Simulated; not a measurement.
Input:

```
CELL_PARAMETERS angstrom
      3.90406     0.00000     0.00000
     -1.95203     3.38101     0.00000
      0.00000     0.00000     6.32511
ATOMIC_POSITIONS crystal
  Ge 0.66667 0.33333 0.00081
  Ge 0.33333 0.66667 0.50081
  Si 0.66667 0.33333 0.62439
  Si 0.33333 0.66667 0.12439
```

No spin polarisation.

All numbers come from r2SCAN, scalar-relativistic without spin-orbit coupling. Settings: 10×10×5 k-points, 0.05 eV Fermi–Dirac smearing.

Q: What smallest direct gap does the calculation give?

A: 0.63 eV.

Q: What electron mass does the calculation give?

A: 0.11 mₑ along x, 1.1 mₑ across (at M, for the valley at k = (0, −1/2, 0)).

Q: What is the computed pressure (mean of the normal stresses, compression positive)?

A: 1.84 GPa.

The cells carry an imposed strain or load. Masses are band curvatures over ±0.01 Å⁻¹ around the edge. Stability against distortions was not tested. The cell was made from SiGe in the wurtzite structure (space group P6_3mc, No. 186; a model cell, its experimental status unchecked) by this change: uniaxial strain ε_zz = −2.01 %.
